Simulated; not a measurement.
Consider SrHfO$_{3}$ in the cubic perovskite structure (space group Pm-3m, No. 221; a = 4.1058 Å).

Calculations: PBEsol, PAW, 420 eV (no spin-orbit coupling).

Carriers are added at fixed cell with a uniform background; the Fermi–Dirac width is that of 300 K.

One change was made to it. Results:

The gap between the host's bands increases by 0.34 eV (3.72 eV → 4.06 eV); the Fermi level relative to the doped band's edge (positive inside the band; to 0.05 eV) comes out as +0.20 eV; the gap character is still indirect, R → Γ.

**Question.** Name the change that was made.
A) electrons 7.0×10^21 cm⁻³
B) electrons 3.0×10^21 cm⁻³
C) holes 7.0×10^21 cm⁻³
D) electrons 2.0×10^22 cm⁻³

**Answer.** C, holes 7.0×10^21 cm⁻³. For comparison, the Fermi level from band edge in the other runs: electrons 7.0×10^21 cm⁻³ gives +0.85 eV; electrons 2.0×10^22 cm⁻³ gives +1.35 eV; electrons 3.0×10^21 cm⁻³ gives +0.50 eV.

Charged cell with a jellium background: band edges are those of the host's band count, energies are not comparable with the neutral cell, and many-body gap narrowing is missing. Spin-orbit coupling, missing from the scalar runs, can matter with Hf. Whether these cells are dynamically stable was not tested. Many cubic perovskites are stable only at high temperature; tilts and polar distortions were not tested.
